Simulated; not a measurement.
Take Mg₂Si (space group Fm-3m, No. 225; a = 6.364 Å) as the base. Axes: x, y, z lie along the cube axes.

Level of theory: PBE (PAW, spin-orbit coupling left out), earlier PAW set.

Strains are applied to the cell and any free atomic positions relax; under biaxial strain the out-of-plane vector relaxes too.

One change was made to it. Results:

```tsv
quantity	base	after
band gap	0.22 eV	0.19 eV
energy relative to the base (free energy F)	0 meV/atom	+1.8 meV/atom
pressure	-0.01 GPa	1.25 GPa
```

### Question
What was done to the base?
(A) biaxial strain −3.83 %, plane normal [001], relaxed out of plane
(B) tensor shear ε_xy = +0.32 %
(C) biaxial strain +2.41 %, plane normal [001], relaxed out of plane
(D) biaxial strain −4.44 %, plane normal [110], relaxed out of plane
(E) isotropic strain −0.74 %

### Answer
E, isotropic strain −0.74 %. For comparison, the energy relative to the base in the other runs: biaxial strain +2.41 %, plane normal [001], relaxed out of plane gives +9.6 meV/atom; biaxial strain −4.44 %, plane normal [110], relaxed out of plane gives +37 meV/atom; tensor shear ε_xy = +0.32 % gives +0.1 meV/atom; biaxial strain −3.83 %, plane normal [001], relaxed out of plane gives +27 meV/atom.

A case with no gap was solved on a k-mesh chosen for an insulator, which is coarse for it. No phonon test of stability was made. The final runs are not spin-polarised. The zero or small gap of Mg2Si can change with the level of theory.
